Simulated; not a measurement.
# Alloy series in YN

Take YN in the rock salt structure (space group Fm-3m, No. 225) as the base.

```cif
data_N4Y4
_chemical_formula_sum 'N4 Y4'
_space_group_name_H-M_alt 'Fm-3m'
_space_group_IT_number 225
_space_group_name_Hall '-F 4 2 3'
_cell_length_a 4.90583
_cell_length_b 4.90583
_cell_length_c 4.90583
_cell_angle_alpha 90.000
_cell_angle_beta 90.000
_cell_angle_gamma 90.000
loop_
_atom_site_label
_atom_site_type_symbol
_atom_site_symmetry_multiplicity
_atom_site_Wyckoff_symbol
_atom_site_fract_x
_atom_site_fract_y
_atom_site_fract_z
_atom_site_occupancy
N1 N 4 a 0.00000 0.00000 0.00000 1
Y1 Y 4 b 0.50000 0.50000 0.50000 1
```
(The calculation used a cell of 2 atoms; values per cell refer to that cell.)

The other end (x = 1) is ZrN in the rock salt structure (space group Fm-3m, No. 225): 12.13 Å³/atom, gap zero.

Zr replaces a fraction x of Y; each row is one arrangement (x, atoms in the cell, starting space group or random), fully relaxed.

All numbers come from plane-wave PAW DFT at the PBE level (unnamed code 420 eV), no SOC.

Candidates:
(a) x(Zr) = 0.25, 8 atoms, I4/mmm
(b) x(Zr) = 0.75, 8 atoms, P4/mmm
(c) x(Zr) = 0.667, 6 atoms, I4/mmm
(d) x(Zr) = 0.25, 8 atoms, Cmmm

Before the change:

* **Shortest interatomic distance**: 2.453 Å

Question: Order them by shortest interatomic distance, highest first.

Answer: (d) x(Zr) = 0.25, 8 atoms, Cmmm (2.321 Å), (a) x(Zr) = 0.25, 8 atoms, I4/mmm (2.292 Å), (b) x(Zr) = 0.75, 8 atoms, P4/mmm (2.273 Å), (c) x(Zr) = 0.667, 6 atoms, I4/mmm (2.260 Å)

These are small ordered cells, not random alloys; other orderings at the same x differ. No phonon test of stability was made. The final runs are not spin-polarised. An odd electron count without spin: Y3ZrN4, ZrN and YZr3N4. A zero or small gap of YN can be the functional's error rather than a property of the material.
